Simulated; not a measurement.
A relaxation of the atoms of V3Si (A15 structure, Pm-3n, lowered to Pmm2 at the start by moving one atom; 8 atoms in the cell) with the program.

Computed with PBE (plane waves, PAW).

The change in words: one atom moved by 0.15 angstrom; relax: default → atoms; relax.f_tol: default → 0.001 eV/Å. Reference geometry:
```yaml
crystal:
  lattice:
    - [4.73416, 0.00000, 0.00000]
    - [0.00000, 4.73416, 0.00000]
    - [0.00000, 0.00000, 4.73416]
  atoms:
    - { symbol: V, position: [0.25000, 0.00000, 0.50000] }
    - { symbol: V, position: [0.50000, 0.25000, 0.00000] }
    - { symbol: V, position: [0.50000, 0.75000, 0.00000] }
    - { symbol: V, position: [0.75000, 0.00000, 0.50000] }
    - { symbol: V, position: [0.00000, 0.50000, 0.75000] }
    - { symbol: V, position: [0.00000, 0.50000, 0.25000] }
    - { symbol: Si, position: [0.50000, 0.50000, 0.50000] }
    - { symbol: Si, position: [0.00000, 0.00000, 0.00000] }
```

Reference input (self-consistent single point, DFT, PBE, plane waves, default PAW files): basis.ecutwfc = 420 eV; kpoints.mp_grid.grid = 7 7 7; hamiltonian.xc = pbe; hamiltonian.pseudopotentials = {kind: paw} (the program's default PAW files); scf.occupations.method = gaussian; scf.occupations.width = 0.1 eV. This run's input differs from it in these lines:

```diff
@@ -7,3 +7,3 @@
   atoms:
-    - { symbol: V, position: [0.250000, 0.000000, 0.500000] }
+    - { symbol: V, position: [0.281685, 0.000000, 0.500000] }
     - { symbol: V, position: [0.500000, 0.250000, 0.000000] }
@@ -24,2 +24,4 @@
   occupations: { method: gaussian, width: 0.1 }
+relax:
+  f_tol: 0.001
 output:
```

Output (repeated stretches shortened):

```
   [... SCF lines of the steps left out ...]
relax step   1: F+E_penalty+E_count = -18749.72976153 eV  Δ(F+E_penalty+E_count) = +0.000e0 eV  max|allowed force component| = 1.230e0 eV/Å  Δτ_max = 0.0000 Å  (6 SCF iters, dr2 threshold 1.00e-7 eV, accepted)
relax step   2: F+E_penalty+E_count = -18749.77419541 eV  Δ(F+E_penalty+E_count) = -4.443e-2 eV  max|allowed force component| = 7.640e-1 eV/Å  Δτ_max = 0.0966 Å  (6 SCF iters, dr2 threshold 9.45e-5 eV, accepted)
relax step   3: F+E_penalty+E_count = -18749.81242647 eV  Δ(F+E_penalty+E_count) = -3.823e-2 eV  max|allowed force component| = 1.167e-2 eV/Å  Δτ_max = 0.0834 Å  (6 SCF iters, dr2 threshold 3.65e-5 eV, accepted)
relax step   4: F+E_penalty+E_count = -18749.81242698 eV  Δ(F+E_penalty+E_count) = -5.140e-7 eV  max|allowed force component| = 1.175e-2 eV/Å  Δτ_max = 0.0000 Å  (6 SCF iters, accepted)
relax step   5: F+E_penalty+E_count = -18749.81245583 eV  Δ(F+E_penalty+E_count) = -2.885e-5 eV  max|allowed force component| = 1.336e-4 eV/Å  Δτ_max = 0.0016 Å  (6 SCF iters, dr2 threshold 8.63e-9 eV, accepted)
relax step   6: F+E_penalty+E_count = -18749.81245583 eV  Δ(F+E_penalty+E_count) = -2.183e-11 eV  max|allowed force component| = 1.369e-4 eV/Å  Δτ_max = 0.0000 Å  (7 SCF iters, accepted)
the relaxation is at rest under the 4 symmetry operations that the run kept from its start: a minimum is not shown …
Stability not checked: this state was not tested for a lower state beside it, because too few of the mixer's solves of this state at the end of the SCF gave a …
Free energy (F): -18749.812456 eV
Internal energy: -18749.736065 eV  (E = F + TS)
E sigma→0 (E₀):  -18749.774260 eV
Entropy (-TS):   -0.076391 eV (-9.549 meV/atom)
Fermi energy:    15.415697 eV
--- Forces (eV/Å), atoms counted from 1 ---
  atom   1  V     -0.00013674     0.00000000     0.00000000
   [... lines left out ...]
    - { symbol: V, position: [0.503959725186647, 0.7499978065215379, 0.0] }
    - { symbol: V, position: [0.7539551248676168, 0.0, 0.5] }
    - { symbol: V, position: [0.00396030262739488, 0.5, 0.7499960080396343] }
    - { symbol: V, position: [0.00396030262739488, 0.5, 0.25000399196036577] }
    - { symbol: Si, position: [0.5039618713234898, 0.5, 0.5] }
    - { symbol: Si, position: [0.003961750120103843, 0.0, 0.0] }
```

The run converged.  The full log also holds: “iter 5 did not close the SCF: its close was put off for the readings that it lacked (scf_convergence_deferred on its scf_iter line)”. The full log also holds: “iter 5 did not close the SCF: its close was put off for the readings that it lacked (scf_convergence_deferred on its scf_iter line)”.

Summary of the result:
| Item | Result |
|---|---|
| Free energy E − TS (on the zero of these files) | -18749.8125 eV |
| Fermi level (on the code's own zero) | 15.42 eV |
| Pressure | -3.85 GPa |
| Relaxation steps | 6 |

The starting cell has typed, rounded lattice constants, without a prior relaxation at this level. Its lattice was rescaled by up to half a per cent. For this run, on top of that: one atom moved by 0.15 angstrom. Spin polarisation is off. The relaxation keeps the symmetry of its start, so its end need not be a minimum. The program's pressure includes its estimate of the finite-basis (Pulay) stress.

Cost on one core of a shared machine: roughly 3 min.

Keys are those of the program.
